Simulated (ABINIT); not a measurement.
## A self-consistent single point of NaSrMg₆ (Amm2, 8 atoms in the cell) with ABINIT

Level of theory: PBEsol, norm-conserving pseudopotentials (PseudoDojo nc-sr-04 PBEsol standard) (plane waves; ABINIT).

Input as run:

```
# NaSrMg6, PseudoDojo nc-sr-04 PBEsol standard
pp_dirpath "./"
pseudos "Na.upf, Sr.upf, Mg.upf"
acell 3*1.0
rprim
        10.2175979778    0.0000000000    0.0000000000
         0.0000000000    6.4708190932   11.3079982976
         0.0000000000   -6.4708190932   11.3079982976
natom 8
ntypat 3
znucl 11 38 12
typat 1 2 3 3 3 3 3 3
xred
         0.0000000000    0.8396100000    0.8396100000
         0.5000000000    0.6661500000    0.6661500000
         0.0000000000    0.3192400000    0.8398400000
         0.0000000000    0.8398400000    0.3192400000
         0.0000000000    0.3324500000    0.3324500000
         0.5000000000    0.1694900000    0.6698900000
         0.5000000000    0.6698900000    0.1694900000
         0.5000000000    0.1633500000    0.1633500000
ecut 44
ixc -116133
occopt 7
tsmear 0.00183747
nband 51
kptopt 1
ngkpt 4 3 3
nshiftk 1
shiftk 0 0 0
nstep 80
toldfe 1.0e-09
prtwf 0
prtden 0
prtvol 1
enunit 1
```

Output, abridged:

```
 Symmetries : space group Am m 2 (# 38); Bravais oC (1-face-center ortho.)

 -outvars: echo values of preprocessed input variables --------
            acell      1.0000000000E+00  1.0000000000E+00  1.0000000000E+00 Bohr
             ecut      4.40000000E+01 Hartree
           enunit           1
              ixc     -116133
         kptrlatt        4    0    0      0    3    0      0    0    3
          kptrlen      3.88249146E+01
            natom           8
            nband          51
            ngfft          64      80      80
             nkpt          12
            nstep          80
             nsym           4
           ntypat           3
           occopt           7
            rprim      1.0217597978E+01  0.0000000000E+00  0.0000000000E+00
                       0.0000000000E+00  6.4708190932E+00  1.1307998298E+01
                       0.0000000000E+00 -6.4708190932E+00  1.1307998298E+01
          spgroup          38
           toldfe      1.00000000E-09 Hartree
           tsmear      1.83747000E-03 Hartree
            typat      1  2  3  3  3  3  3  3
             xred      0.0000000000E+00  8.3961000000E-01  8.3961000000E-01
                       5.0000000000E-01  6.6615000000E-01  6.6615000000E-01
                       0.0000000000E+00  3.1924000000E-01  8.3984000000E-01
                       0.0000000000E+00  8.3984000000E-01  3.1924000000E-01
                       0.0000000000E+00  3.3245000000E-01  3.3245000000E-01
                       5.0000000000E-01  1.6949000000E-01  6.6989000000E-01
                       5.0000000000E-01  6.6989000000E-01  1.6949000000E-01
                       5.0000000000E-01  1.6335000000E-01  1.6335000000E-01
            znucl       11.00000   38.00000   12.00000

== DATASET  1 ==================================================================

 Real(R)+Recip(G) space primitive vectors, cartesian coordinates (Bohr,Bohr^-1):
 R(1)= 10.2175980  0.0000000  0.0000000  G(1)=  0.0978704  0.0000000  0.0000000
 R(2)=  0.0000000  6.4708191 11.3079983  G(2)=  0.0000000  0.0772700  0.0442165
 R(3)=  0.0000000 -6.4708191 11.3079983  G(3)=  0.0000000 -0.0772700  0.0442165
 Unit cell volume ucvol=  1.4952844E+03 bohr^3
 Angles (23,13,12)=  5.95592996E+01  9.00000000E+01  9.00000000E+01 degrees

 getcut: wavevector=  0.0000  0.0000  0.0000  ngfft=  64  80  80
         ecut(hartree)=     44.000   => boxcut(ratio)=   2.05644

12 -116133 1 -1 2016                          pspcod,pspxc,lmax,lloc,mmax
     nproj     2     2     0

12 -116133 2 -1 1834                          pspcod,pspxc,lmax,lloc,mmax
     nproj     2     2     2

12 -116133 1 -1 1510                          pspcod,pspxc,lmax,lloc,mmax
     nproj     2     2     0

   6.07377235E+03                                ecore*ucvol(ha*bohr**3)

_setup2: Arith. and geom. avg. npw (full set) are   20845.639   20845.630

--- !BeginCycle
solver: {iscf: 7, nstep: 80, nline: 4, wfoptalg: 0, }
tolerances: {toldfe: 1.00E-09, }
...

     iter   Etot(hartree)      deltaE(h)  residm     vres2
 ETOT  1  -435.17507643000    -4.352E+02 4.421E-01 5.388E+02
 ETOT  2  -435.63321069619    -4.581E-01 4.308E-03 2.128E+01
 ETOT  3  -435.63658200593    -3.371E-03 1.515E-03 1.351E+00
 ETOT  4  -435.63678884895    -2.068E-04 3.542E-04 9.326E-02
 ETOT  5  -435.63679541186    -6.563E-06 3.537E-04 8.126E-03
 ETOT  6  -435.63679620493    -7.931E-07 2.325E-04 3.073E-04
 ETOT  7  -435.63679625159    -4.666E-08 1.743E-04 5.040E-06
 ETOT  8  -435.63679625184    -2.520E-10 9.073E-05 1.361E-07
 ETOT  9  -435.63679625187    -3.160E-11 8.562E-05 5.451E-09

 At SCF step    9, etot is converged :
  for the second time, diff in etot=  3.160E-11 < toldfe=  1.000E-09

 Cartesian components of stress tensor (hartree/bohr^3)
  sigma(1 1)=  1.23733087E-05  sigma(3 2)=  0.00000000E+00
  sigma(2 2)=  3.42203245E-05  sigma(3 1)=  0.00000000E+00
  sigma(3 3)=  2.82055896E-05  sigma(2 1)=  0.00000000E+00

 ----iterations are completed or convergence reached----

 reduced coordinates (array xred) for    8 atoms
       0.000000000000      0.839610000000      0.839610000000
       0.500000000000      0.666150000000      0.666150000000
       0.000000000000      0.319240000000      0.839840000000
       0.000000000000      0.839840000000      0.319240000000
       0.000000000000      0.332450000000      0.332450000000
       0.500000000000      0.169490000000      0.669890000000
       0.500000000000      0.669890000000      0.169490000000
       0.500000000000      0.163350000000      0.163350000000
 cartesian forces (eV/Angstrom) at end:
    1     -0.00000000000000     0.00000000000000     0.04115030447463
    2     -0.00000000000000     0.00000000000000     0.01207754910079
    3     -0.00000000000000    -0.01254199697328    -0.03172792150718
    4     -0.00000000000000     0.01254199697328    -0.03172792150718
    5     -0.00000000000000     0.00000000000000    -0.02080470580532
    6     -0.00000000000000    -0.02192841585842     0.05008826583558
    7     -0.00000000000000     0.02192841585842     0.05008826583558
    8     -0.00000000000000     0.00000000000000    -0.06914383642690
 frms,max,avg= 2.5298407E-02 6.9143836E-02   0.000E+00  0.000E+00 -1.479E-03 e/A
 length scales=  1.000000000000  1.000000000000  1.000000000000 bohr
              =  0.529177208590  0.529177208590  0.529177208590 angstroms
 Fermi (or HOMO) energy (eV) =   3.53001   Average Vxc (eV)=  -8.32574
 Eigenvalues (   eV  ) for nkpt=  12  k points:
 kpt#   1, nband= 51, wtk=  0.02778, kpt=  0.0000  0.0000  0.0000 (reduced coord)
 -72.62586  -72.31736  -72.31695  -72.30442  -72.29891  -72.29860  -48.60427  -39.57914
 -39.57214  -39.56670  -39.29242  -39.28735  -39.27417  -39.27103  -39.26944  -39.26750
 -39.26643  -39.26634  -39.26430  -39.25917  -39.25493  -39.25398  -39.25380  -39.25327
 -39.25059  -32.06082  -20.72945  -20.72502  -20.70264  -14.17988  -14.15061  -14.13791
  -2.32705    1.24722    1.36212    1.61053    1.90582    2.26649    2.65789    2.90649
   3.27365    4.80665    5.30270    5.85519    6.01387    6.03565    6.16764    6.53612
   6.62188    6.91710    7.01764
 prteigrs : prtvol=0 or 1, do not print more k-points.

--- !EnergyTerms
comment             : Components of total free energy in Hartree
kinetic             :  2.39882930952996E+02
hartree             :  1.60153841987771E+02
xc                  : -6.16308796180665E+01
Ewald energy        : -1.96872515027097E+02
psp_core            :  4.06195128688456E+00
local_psp           : -4.62973567698835E+02
non_local_psp       : -1.18258318605360E+02
internal            : -4.35636556721708E+02
'-kT*entropy'       : -2.39530164179645E-04
total_energy        : -4.35636796251872E+02
total_energy_eV     : -1.18542800863503E+04
band_energy         : -9.68382999729485E+01
...

-Cartesian components of stress tensor (GPa)         [Pressure= -7.3356E-01 GPa]
- sigma(1 1)=  3.64035249E-01  sigma(3 2)=  0.00000000E+00
- sigma(2 2)=  1.00679654E+00  sigma(3 1)=  0.00000000E+00
- sigma(3 3)=  8.29836956E-01  sigma(2 1)=  0.00000000E+00

 Calculation completed.
```

The run converged in 9 iterations.

The starting cell comes from a database of computed structures (which also holds hypothetical and non-ambient phases and stackings), without a prior relaxation at this level.

Cost on one core of a shared machine: roughly 5 min.
